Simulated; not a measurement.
Pulling apart fcc Au on a (211) plane

A periodic column of 15 atoms of fcc Au on a (211) plane, 12.7 Å high with a cross-section of 21.17 Å², is opened rigidly by δ between two planes (Au and Au) that lie 0.85 Å apart in the crystal; no atom relaxes. E is the energy per area over the closed crystal. It reaches 1.76 J/m² at δ = 3.5 Å and 1.782 J/m² at 7 Å, which is taken as W, the work of separation into unrelaxed faces. Rose's binding relation, made for metals, has E = W·[1 - (1 + t)·exp(-t)] with t = δ/λ, so each row gives a t, and t should be a line through zero in δ. At large t a small error in W moves t much: 1 % in W is about 0.05 at t = 3. These are PBE (plane waves to 420 eV, PAW) values and carry that method's errors. All rows share a 14×6×4 k mesh and Fermi-Dirac smearing of 0.1 eV (energies taken to zero smearing), without spin polarisation or spin-orbit coupling.

| δ (Å) | t | E (J/m²) |
|---|---|---|
| 0.30 | 0.57 | 0.201 |
| 0.45 | 0.85 | 0.372 |
| 0.60 | 1.12 | 0.550 |
| 0.80 | 1.48 | 0.777 |
| 1.00 | 1.84 | 0.979 |
| 1.70 | ? | ? |

Fit t of the 5 rows that show it with a straight line. With u = δ - 0.63, the rows have u = -0.33000, -0.18000, -0.03000, 0.17000, 0.37000. Means: u 0, t 1.172. About the means, the sum of products is 0.55770 and the sum of squares of u is 0.30800; the slope is their ratio. Least squares gives t = 1.172 + 1.811·u. Residuals (row less fit): -0.004, 0.004, 0.002, 0.000, -0.002; standard error 0.004 (degrees of freedom: 3). The slope gives λ = 0.55 Å, and the line's value at δ = 0 is 0.03, where the relation has zero. The relation's largest opening stress is W/(e·λ) = 1.782/(2.718 × 0.55) × 10 = 12 GPa; the steepest step between computed openings has 12 GPa.

Question: Estimate the missing t (δ = 1.70); what did the run itself give?

Answer: u = 1.07000, so t = 1.172 + 1.811 × 1.07000 = 3.110. The calculation gives 3.13, 0.020 above the prediction (0.8 % of the range of t in the table). The row lies outside the fitted rows, so this is an extrapolation.

 Openings of 0.15, 1.3, 2.2 and 2.8 Å were run too and aren't shown. Only series are tabulated where E rises all the way to W of 0.6 J/m² or more and the shown t lie near a line through zero, so the table doesn't show how often the relation holds.

In energy, the predicted t means E = 1.782 × [1 - (1 + 3.11)·exp(-3.11)] = 1.46 J/m², against 1.46 J/m² from the run.

Each row is one calculation, so residuals can be the form's limits or numerical noise.
